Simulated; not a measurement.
Pt (Pm-3m): band-structure transport figures

Data:

```
Pt
1.0
    2.58646     0.00000     0.00000
    0.00000     2.58646     0.00000
    0.00000     0.00000     2.58646
Pt
1
Direct
  0.00000   0.00000   0.00000
```

Method: r2SCAN, rigid bands (plane waves, PAW, scalar-relativistic). Condition of this run: functional r2SCAN on the same cell. Cell: cell and atoms relaxed with PBEsol.

```json
{
 "density of states at the Fermi level": "1.26 states/(eV·cell), both spins",
 "bare Sommerfeld coefficient": "3.0 mJ/(mol of atoms·K²)",
 "drude_plasma_energy": "12.0 eV",
 "root-mean-square Fermi velocity": "8.7e5 m/s",
 "resistivity times τ": "3.4 ×10⁻²² Ω·m·s",
 "resistivity_times_mean_free_path": "3.6 ×10⁻¹⁶ Ω·m²"
}
```

A metal at this level (no band gap); rigid bands, thermally averaged at 300 K, both spins. Spin-orbit coupling is left out, which matters with elements this heavy. τ is one relaxation time for all states; the product of resistivity and mean free path takes one path for all states instead.

Pt (Pm-3m) is not the form stable at room temperature and pressure; it is a metastable, high-pressure, high- or low-temperature or hypothetical form.
